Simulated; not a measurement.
CuI (zinc blende), cell Cu32I32, begun in the crystal structure, above the temperature where the real material changes phase or loses its order [in the run: the framework stayed ordered while some atoms moved; mean temperature 641 K (target 660 K); density 5.27 g/cm³, volume +8 % from the start crystal's; mean pressure 0.4 GPa against a target of 0; Γ point only, which a denser mesh shifts by -0.1 GPa in pressure and 0.01 eV/Å in forces].  Bonds are counted up to Cu-I 3.66 Å.

Question: What distribution of Cu-I-Cu angles does PBE, large-core I give?

Answer: mean 106°, standard deviation 20°.
```tsv
angle (°)	p (1/°)
31.5	0.0000
34.5	0.0000
37.5	0.0000
40.5	0.0001
43.5	0.0005
46.5	0.0009
49.5	0.0016
52.5	0.0022
55.5	0.0039
58.5	0.0038
61.5	0.0037
64.5	0.0032
67.5	0.0034
70.5	0.0031
73.5	0.0031
76.5	0.0039
79.5	0.0040
82.5	0.0045
85.5	0.0059
88.5	0.0075
91.5	0.0092
94.5	0.0125
97.5	0.0153
100.5	0.0177
103.5	0.0209
106.5	0.0238
109.5	0.0247
112.5	0.0275
115.5	0.0249
118.5	0.0244
121.5	0.0205
124.5	0.0163
127.5	0.0123
130.5	0.0086
133.5	0.0063
136.5	0.0039
139.5	0.0026
142.5	0.0016
145.5	0.0013
148.5	0.0011
151.5	0.0008
154.5	0.0003
157.5	0.0003
160.5	0.0003
163.5	0.0003
166.5	0.0003
169.5	0.0002
172.5	0.0002
175.5	0.0001
178.5	0.0000
```
